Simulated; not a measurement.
Structure of amorphous carbon (C100) (periodic cell):

```
CELL_PARAMETERS angstrom
      9.65365     0.00000     0.00000
      0.00000     9.65365     0.00000
      0.00000     0.00000     9.65365
ATOMIC_POSITIONS crystal
  C  0.53294 0.34275 0.45267
  C  0.87728 0.17781 0.73508
  C  0.50274 0.33580 0.02353
  C  0.35836 0.43228 0.29470
  C  0.50168 0.98405 0.19486
  C  0.11627 0.46214 0.32510
  C  0.43848 0.77264 0.66384
  C  0.85222 0.87972 0.83160
  C  0.14674 0.26919 0.92458
  C  0.82359 0.92478 0.59762
  C  0.97676 0.06679 0.51905
  C  0.89260 0.93530 0.19582
  C  0.92510 0.87407 0.69913
  C  0.99030 0.47310 0.25502
  C  0.72277 0.87102 0.50634
  C  0.24479 0.18291 0.55615
  C  0.20391 0.67581 0.70602
  C  0.30586 0.68737 0.46995
  C  0.72194 0.10723 0.20067
  C  0.25068 0.52492 0.28924
  C  0.71878 0.28674 0.59666
  C  0.04434 0.49427 0.82598
  C  0.70719 0.79751 0.02214
  C  0.09220 0.98558 0.55507
  C  0.66798 0.23982 0.18006
  C  0.95405 0.61727 0.04373
  C  0.16637 0.07085 0.15937
  C  0.77248 0.34515 0.16161
  C  0.30080 0.78255 0.08870
  C  0.96404 0.96120 0.04410
  C  0.39324 0.26836 0.78298
  C  0.27326 0.23311 0.99316
  C  0.81195 0.44342 0.76025
  C  0.53011 0.23941 0.12830
  C  0.44183 0.86913 0.27985
  C  0.62780 0.62674 0.22809
  C  0.90186 0.47378 0.87144
  C  0.92894 0.12690 0.86311
  C  0.59346 0.45855 0.02797
  C  0.21111 0.37929 0.69372
  C  0.72110 0.15355 0.54779
  C  0.18671 0.99647 0.41536
  C  0.89985 0.34564 0.24213
  C  0.85502 0.08636 0.24600
  C  0.58238 0.71736 0.01376
  C  0.65922 0.52861 0.58211
  C  0.28586 0.14321 0.11236
  C  0.29282 0.10009 0.43486
  C  0.13494 0.97587 0.28196
  C  0.73889 0.44542 0.06393
  C  0.09088 0.63355 0.81519
  C  0.03715 0.17881 0.95717
  C  0.07105 0.74289 0.21267
  C  0.28980 0.67022 0.32495
  C  0.39345 0.15820 0.34429
  C  0.30274 0.78073 0.72509
  C  0.60305 0.95113 0.46889
  C  0.65684 0.60870 0.46347
  C  0.72334 0.56146 0.71415
  C  0.02538 0.70474 0.93253
  C  0.19122 0.46661 0.56992
  C  0.36326 0.80944 0.95457
  C  0.13525 0.37782 0.81291
  C  0.27407 0.85981 0.84494
  C  0.64321 0.98321 0.18163
  C  0.88879 0.99624 0.91391
  C  0.05653 0.08154 0.06373
  C  0.75746 0.78529 0.88418
  C  0.54051 0.74970 0.76511
  C  0.35524 0.76525 0.23056
  C  0.99137 0.61391 0.17964
  C  0.48449 0.86571 0.42067
  C  0.06373 0.91336 0.69818
  C  0.85612 0.51846 0.99531
  C  0.60561 0.09893 0.48041
  C  0.74477 0.85847 0.17045
  C  0.59052 0.54960 0.34231
  C  0.14429 0.39177 0.45484
  C  0.57512 0.59958 0.09174
  C  0.71822 0.74033 0.42139
  C  0.12327 0.25146 0.48236
  C  0.70747 0.74521 0.27435
  C  0.92725 0.20969 0.30567
  C  0.41845 0.77306 0.51410
  C  0.51070 0.20143 0.42967
  C  0.39602 0.29168 0.92328
  C  0.06814 0.84783 0.97575
  C  0.62761 0.38658 0.55277
  C  0.81922 0.31110 0.70032
  C  0.30315 0.25930 0.67343
  C  0.48911 0.75660 0.90587
  C  0.83914 0.07951 0.60982
  C  0.22830 0.60634 0.57735
  C  0.16022 0.78693 0.09118
  C  0.68586 0.69160 0.77580
  C  0.00866 0.18015 0.42569
  C  0.42642 0.12824 0.18658
  C  0.48913 0.44407 0.35254
  C  0.02013 0.87087 0.26246
  C  0.13909 0.90284 0.84176
```

The numbers are results of PBE-D3(BJ), scalar-relativistic without spin-orbit coupling (plane waves to 420 eV, PAW), not measurements. Neutral PBE cell, which sets geometry, pressure and energy: sampling: a 2×2×2 Γ-centred mesh; Fermi-Dirac width 0.05 eV; no spin polarisation.

A CHGNet melt-quench gave the starting glass, which DFT then relaxed. The hot cell started wider than the set density and was brought back towards it in steps. It is the lowest in DFT energy of 2 quenches. It is a model cell: composition and starting density were chosen by hand, and all elements were melted together. The geometry includes D3(BJ) dispersion. Its density started from a set value of 2.77 and ended at 2.22 g/cm³. Cooling (nominally 820 K/ps over its main leg) ran many orders faster than in experiment, which tends to leave more defects and strain. A cell of this size samples the disorder only roughly. The volume was free in the relaxation, at fixed shape.

**Question.** Give the pressure, the energy against reference phases and the spacing of the highest filled and lowest empty levels.

**Answer.** 
| Item | Result |
|---|---|
| Pressure on a 2×2×2 Γ-centred mesh | -0.02 GPa |
| Largest force and stress component on that mesh (the relaxation ran on one k-point at (1/4, 1/4, 1/4)) | 0.29 eV/Å and 3.0 GPa |
| Energy relative to graphite (lowest mix at this level among the phases computed, not always the ambient ones) | 0.705 eV/atom |
| Gap on a 2×2×2 Γ-centred mesh (PBE) | within the smearing (under twice its width) |

The levels at the Fermi energy are partly filled. A closed spacing in one fast-quenched cell at PBE doesn't show the material to be a metal.

Bonds are counted up to C-C 1.78 Å.

A PBE run started with 1 μB on atoms that lack a bond or may hold spare charge lost its moments; other starts weren't tried.
